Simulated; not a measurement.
A structure of (Au,Pt) alloy cell Au3Pt (face-centred cubic start) off equilibrium:

```
CELL_PARAMETERS angstrom
      0.00005     0.00019     8.23184
      8.23107     0.00030     0.00005
      0.00030     8.23143     0.00019
ATOMIC_POSITIONS crystal
  Au 0.00287 0.50248 0.00011
  Au 0.00418 0.75012 0.25002
  Pt 0.24933 0.75021 0.99979
  Au 0.00264 0.99784 0.99650
  Au 0.00469 0.24998 0.25389
  Au 0.00604 0.49863 0.50011
  Au 0.00382 0.75283 0.75017
  Au 0.24760 0.24987 0.99776
  Pt 0.24924 0.50292 0.25250
  Pt 0.24735 0.75238 0.50022
  Au 0.49697 0.50433 0.00174
  Au 0.49534 0.74858 0.24843
  Pt 0.75061 0.75036 0.99963
  Pt 0.00781 0.00178 0.50467
  Pt 0.00607 0.24478 0.74508
  Au 0.24809 0.99797 0.25322
  Pt 0.24556 0.24774 0.50230
  Au 0.24812 0.50050 0.74831
  Au 0.49691 0.99560 0.99756
  Au 0.49416 0.25220 0.25256
  Au 0.49219 0.50031 0.49814
  Au 0.49505 0.75215 0.75168
  Au 0.75308 0.24977 0.99729
  Au 0.75047 0.50262 0.24774
  Au 0.75288 0.75262 0.50020
  Pt 0.24594 0.99947 0.74598
  Au 0.49331 0.99960 0.50219
  Au 0.49489 0.24755 0.74780
  Au 0.75276 0.99734 0.24969
  Au 0.75508 0.24738 0.50242
  Au 0.75283 0.50048 0.75230
  Au 0.75410 0.99962 0.74998
```

Method: PBE (plane waves to 420 eV, PAW). Scalar-relativistic, without spin–orbit coupling. Its k-point mesh 5×5×5, Fermi–Dirac width 0.05 eV.

Q: What forces act on the atoms (eV/Å, in the order given), and what is the pressure?

A: 
| atom | Fx | Fy | Fz |
|---|---|---|---|
| Au1 | -0.088 | -0.003 | 0.008 |
| Au2 | 0.018 | 0.045 | -0.067 |
| Pt3 | 0.002 | 0.010 | -0.023 |
| Au4 | 0.055 | 0.095 | 0.007 |
| Au5 | -0.007 | -0.105 | -0.070 |
| Au6 | 0.066 | 0.016 | -0.150 |
| Au7 | -0.092 | -0.049 | -0.044 |
| Au8 | -0.002 | 0.068 | 0.054 |
| Pt9 | -0.027 | -0.072 | -0.033 |
| Pt10 | -0.047 | 0.025 | 0.016 |
| Au11 | -0.134 | -0.051 | 0.021 |
| Au12 | 0.070 | 0.095 | 0.084 |
| Pt13 | 0.001 | -0.003 | -0.025 |
| Pt14 | -0.038 | -0.008 | -0.063 |
| Pt15 | 0.030 | 0.057 | -0.031 |
| Au16 | 0.073 | -0.125 | 0.040 |
| Pt17 | 0.022 | -0.014 | 0.105 |
| Au18 | -0.014 | 0.060 | 0.030 |
| Au19 | 0.157 | 0.066 | 0.026 |
| Au20 | -0.071 | -0.056 | 0.102 |
| Au21 | 0.031 | 0.097 | 0.186 |
| Au22 | -0.079 | -0.123 | 0.094 |
| Au23 | -0.015 | 0.059 | -0.059 |
| Au24 | -0.070 | 0.082 | -0.021 |
| Au25 | -0.061 | 0.023 | -0.064 |
| Pt26 | 0.026 | 0.029 | -0.013 |
| Au27 | -0.007 | -0.075 | 0.170 |
| Au28 | 0.062 | 0.040 | 0.100 |
| Au29 | 0.104 | 0.031 | -0.059 |
| Au30 | 0.069 | -0.076 | -0.151 |
| Au31 | -0.029 | -0.120 | -0.069 |
| Au32 | -0.007 | -0.018 | -0.101 |

Pressure: -0.93 GPa.
